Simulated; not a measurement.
The starting structures come from a database of crystals and need not be the phases stable at ambient conditions.

By PBEsol, the system below comes out a metal.

Crystal: Fe (P6_3/mmc, hcp (Mg type), not sure to be the ambient phase, 2 atoms a cell, 9.9 Å³ an atom); planes in its conventional cell.

Calculation: PBEsol (plane waves, PAW), non-magnetic (no spin polarisation; magnetic orders weren't tried).

G/A = (e²/h) × open channels of both spins per area, as a mean over 0.1 eV about the Fermi level, without spin-orbit coupling, for the cells as given.

```
plane  area (Å²)  G/A (10¹⁵ S/m²)
-----  ---------  ---------------
(100)        9.4              1.6
(001)        5.1              ___
(110)       16.2              1.6
```

Q: Complete the blanks.

A: 
- (001), G/A (10¹⁵ S/m²): 1.9
